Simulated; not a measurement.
Starting structure for a constructed model of the (110) surface of bcc Ta, p(2x2) layer of Te, one a cell, on the site that continues the host's stacking (bottom of the slab: a bare face, its two planes held).

```yaml
crystal:
  lattice:
    - [5.74873, 0.00000, 0.00000]
    - [-1.91624, 5.41995, 0.00000]
    - [0.00000, 0.00000, 30.50000]
  atoms:
    - { symbol: Ta, position: [0.25000, 0.25000, 0.26278] }
    - { symbol: Ta, position: [0.25000, 0.75000, 0.26278] }
    - { symbol: Ta, position: [0.75000, 0.25000, 0.26278] }
    - { symbol: Ta, position: [0.75000, 0.75000, 0.26278] }
    - { symbol: Ta, position: [0.50000, 0.50000, 0.33972] }
    - { symbol: Ta, position: [0.50000, 0.00000, 0.33972] }
    - { symbol: Ta, position: [0.00000, 0.50000, 0.33972] }
    - { symbol: Ta, position: [0.00000, 0.00000, 0.33972] }
    - { symbol: Ta, position: [0.75000, 0.75000, 0.41667] }
    - { symbol: Ta, position: [0.75000, 0.25000, 0.41667] }
    - { symbol: Ta, position: [0.25000, 0.75000, 0.41667] }
    - { symbol: Ta, position: [0.25000, 0.25000, 0.41667] }
    - { symbol: Ta, position: [0.00000, 0.00000, 0.49362] }
    - { symbol: Ta, position: [0.00000, 0.50000, 0.49362] }
    - { symbol: Ta, position: [0.50000, 0.00000, 0.49362] }
    - { symbol: Ta, position: [0.50000, 0.50000, 0.49362] }
    - { symbol: Ta, position: [0.25000, 0.25000, 0.57057] }
    - { symbol: Ta, position: [0.25000, 0.75000, 0.57057] }
    - { symbol: Ta, position: [0.75000, 0.25000, 0.57057] }
    - { symbol: Ta, position: [0.75000, 0.75000, 0.57057] }
    - { symbol: Ta, position: [0.50000, 0.50000, 0.64752] }
    - { symbol: Ta, position: [0.50000, 0.00000, 0.64752] }
    - { symbol: Ta, position: [0.00000, 0.50000, 0.64752] }
    - { symbol: Ta, position: [0.00000, 0.00000, 0.64752] }
    - { symbol: Te, position: [0.75000, 0.75000, 0.73722] }
```

The numbers are results of PBE (plane waves to 420 eV, PAW), not measurements.

Slab: 25 atoms, 14.5 Å thick at the start; k 7x7x1, smearing 0.1 eV, dipole-corrected; 8 atoms held, the rest relaxed; symmetry of the start imposed; no spin, no spin-orbit, no U. Held atoms (counted from 1): 1, 2, 3, 4, 5, 6, 7, 8.

### Question
Which atoms move most when this structure relaxes, how far, and what energy is gained?

### Answer
the energy falls by 1.26 eV. It is one candidate, not shown to be the stable structure of the face. Moves over a fifth of the largest (Å, atoms counted from 1):

```tsv
atom	Δx	Δy	Δz
Te25	0.00	0.00	-0.68
Ta21	-0.09	-0.12	-0.05
Ta24	0.09	0.12	-0.05
```

Path of the relaxation:

| step | E − E_final (eV) | largest force component (eV/Å) |
|---|---|---|
| 1 | 1.261 | 2.991 |
| 2 | 0.619 | 2.408 |
| 3 | 0.206 | 1.207 |
| 4 | 0.018 | 0.144 |
| 5 | 0.000 | 0.039 |
| 6 | 0.000 | 0.017 |
